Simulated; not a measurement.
The reference is Cr in the bcc (W type) structure (space group Im-3m, No. 229; a = 2.829 Å; non-magnetic).

The other end (x = 1) is Mo in the bcc (W type) structure (space group Im-3m, No. 229): 15.64 Å³/atom, gap zero.

Method: plane-wave PAW DFT at the r2SCAN level (unnamed code 500 eV), no SOC.

The change: a fraction x = 0.5 of the Cr sites is given to Mo, ordered in a cell of 2 atoms (starting symmetry Cmmm) and fully relaxed.

Starting cell:

```
CrMo
1.0
   -1.49929     1.49929    -1.49929
    1.49929    -1.49929    -1.49929
   -2.99857    -2.99857     0.00000
Mo Cr
1 1
Cartesian
  0.00000   0.00000   0.00000
 -1.49929  -1.49929  -1.49929
```

Problem. What does the calculation give for the mixing energy after the change?

Solution. The mixing energy comes out as +0.11 eV/atom (to 0.01 eV only: unlike meshes or grids).

Problem. How does this affect the deviation of the volume from the linear?

Solution. The deviation of the volume from the linear (Vegard-type) interpolation is +1.2 %.

Each cell is one ordered arrangement of few atoms, which overstates ordering effects compared with a random alloy. Whether these cells are dynamically stable was not tested. Starting moments died away, wholly or in part, for x(Mo) = 0.5, 2 atoms, Cmmm and the base; another magnetic solution may exist. All final runs are without spin polarisation. Real Cr is antiferromagnetic at low temperature and ambient pressure, an order that this cell doesn't hold.
